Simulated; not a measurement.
Unnamed-code run on InAs (R3m, 2 atoms in the cell): self-consistent single point.

Method: LDA (PW92), default PAW files made with PBE (plane waves; the unnamed code).

The change in words: lattice scaled by 0.98; basis.ecutrho_ratio: default → 12. Reference geometry:
```yaml
crystal:
  lattice:
    - [0.00000, 3.02091, 3.02091]
    - [3.02091, 0.00000, 3.02091]
    - [3.02091, 3.02091, 0.00000]
  atoms:
    - { symbol: In, position: [0.00478, 0.00478, 0.00478] }
    - { symbol: As, position: [0.25000, 0.25000, 0.25000] }
```

Reference input (self-consistent single point, DFT, LDA (PW92), plane waves, default PAW files made with PBE): basis.ecutwfc = 30.9 Ry; kpoints.mp_grid.grid = 7 7 7; hamiltonian.xc = lda; hamiltonian.pseudopotentials = {kind: paw} (the program's default PAW files); scf.occupations.method = fermi_dirac; scf.occupations.width = 0.0037 Ry. This run's input differs from it in these lines:

Unnamed-code input:
```diff
@@ -3,10 +3,11 @@
   lattice:
-    - [0.000000, 3.020910, 3.020910]
-    - [3.020910, 0.000000, 3.020910]
-    - [3.020910, 3.020910, 0.000000]
+    - [0.000000, 2.960492, 2.960492]
+    - [2.960492, 0.000000, 2.960492]
+    - [2.960492, 2.960492, 0.000000]
   atoms:
-    - { symbol: In, position_ang: [0.028868, 0.028868, 0.028868] }
-    - { symbol: As, position_ang: [1.510455, 1.510455, 1.510455] }
+    - { symbol: In, position_ang: [0.028290, 0.028290, 0.028290] }
+    - { symbol: As, position_ang: [1.480246, 1.480246, 1.480246] }
 basis:
   ecutwfc: 30.9 Ry
+  ecutrho_ratio: 12
 kpoints:
```

Log, with long lists cut:

```
SCF iter   1: F=—  HF=-10231.202279 eV  |F-HF|=—  |Δ(HF+E_count)|=         —  Δρ=7.06e-3  dr2=1.83e-2  ethr=1.77e-3  ⟨swp⟩=6.0  Hψ=4015  notcnv=0
all-band conjugate gradients solve this SCF's bands
preconditioner: auto → none
SCF iter   2: F=—  HF=-10231.195830 eV  |F-HF|=—  |Δ(HF+E_count)|=   6.45e-3  Δρ=2.26e-3  dr2=1.19e-3  ethr=6.54e-5  ⟨swp⟩=2.1  Hψ=1710  notcnv=0
SCF iter   3: F=—  HF=-10231.195664 eV  |F-HF|=—  |Δ(HF+E_count)|=   1.67e-4  Δρ=7.13e-4  dr2=1.30e-4  ethr=4.26e-6  ⟨swp⟩=2.0  Hψ=1331  notcnv=0
SCF iter   4: F=—  HF=-10231.195651 eV  |F-HF|=—  |Δ(HF+E_count)|=   1.23e-5  Δρ=1.50e-4  dr2=1.09e-5  ethr=4.65e-7  ⟨swp⟩=2.1  Hψ=1392  notcnv=0
SCF iter   5: F=—  HF=-10231.195645 eV  |F-HF|=—  |Δ(HF+E_count)|=   6.34e-6  Δρ=2.19e-5  dr2=2.00e-7  ethr=3.88e-8  ⟨swp⟩=2.0  Hψ=1409  notcnv=0
SCF iter   6: F=-10231.195645 eV  HF=-10231.195645 eV  |F-HF|=1.68e-9  |Δ(HF+E_count)|=   3.49e-8  Δρ=5.20e-6  dr2=1.31e-8  ethr=3.57e-10  ⟨swp⟩=5.0  Hψ=3420  notcnv=0
SCF 1 converged in 6 iterations: F = -10231.195645 eV  dr2 = 1.31e-8
Free energy (F): -10231.195645 eV
Internal energy: -10231.195087 eV  (E = F + TS)
E sigma→0 (E₀):  -10231.195366 eV
Entropy (-TS):   -0.000559 eV (-0.279 meV/atom)
Fermi energy:    8.479936 eV
--- Forces (eV/Å), atoms counted from 1 ---
  atom   1  In    -0.27084052    -0.27084052    -0.27084052
  atom   2  As     0.27084110     0.27084110     0.27084110
--- Stress (GPa, compression-positive) ---
        3.700579       0.953254       0.953254
        0.953254       3.700579       0.953254
        0.953254       0.953254       3.700579
  P = ⅓ Tr σ = 3.7006 GPa (37.006 kbar)
  The stress holds the Pulay correction. Without it, at fixed plane waves, as pw.x and ABINIT print it: P = 3.6700 GPa
```

The run converged in 6 iterations. Against the reference run the free energy goes up by 15.7 meV/atom, the pressure goes from -0.38 to 3.70 GPa and the largest force goes from 0.407 to 0.469 eV/Å.

The starting cell has typed, rounded lattice constants, without a prior relaxation at this level. Its lattice was rescaled by up to half a per cent. One atom was moved a little off its site on purpose. For this run, on top of that: lattice scaled by 0.98. The unnamed code's pressure includes its estimate of the finite-basis (Pulay) stress. The run gives no clean gap (levels at the Fermi energy touch, overlap or are partly filled at this smearing), which alone does not show that the compound is a metal.
